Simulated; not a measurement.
# What x(Al) = 0.75, 8 atoms, P-3m1 does to Y

The reference is Y in the hcp (Mg type) structure (space group P6_3/mmc, No. 194; a = 3.599 Å, c = 5.587 Å).

The other end (x = 1) is Al in the hcp (Mg type) structure (space group P6_3/mmc, No. 194; a model cell, its experimental status unchecked): 16.32 Å³/atom, gap zero; this end may not be an ambient phase.

Modification: Al replaces 75.0 % of the Y, ordered in a cell of 8 atoms (starting symmetry P-3m1) and fully relaxed.

Calculations: PBEsol (PAW, scalar-relativistic without spin-orbit coupling). k-mesh 17×17×3 (Γ-centred); smearing 0.05 eV (Fermi–Dirac), for the changed cell.

```json
[
 {"quantity": "density", "base": "4.71 g/cm³", "changed": "3.44 g/cm³", "shift": "-1.27 g/cm³"},
 {"quantity": "shortest interatomic distance", "base": "348.2 pm", "changed": "277.0 pm", "shift": "-71.2 pm"},
 {"quantity": "band gap", "base": "zero", "changed": "zero", "shift": "–"},
 {"quantity": "mixing energy (to 0.01 eV only: unlike meshes or grids) (against an end that may be hypothetical)", "base": "–", "changed": "+0.06 eV/atom", "shift": "–"},
 {"quantity": "deviation of the volume from the linear (Vegard-type) interpolation", "base": "–", "changed": "+2.1 %", "shift": "–"}
]
```

This is a small ordered cell, not a random alloy: along c, two adjacent layers of Y alternate with six layers of Al. Its positive mixing energy belongs to this hypothetical stacking and doesn't mean that Y and Al fail to combine; they form stable intermetallic compounds with other structures. No phonon test of stability was made. The final runs are not spin-polarised. This is not the structure that Al has at room temperature and ambient pressure.
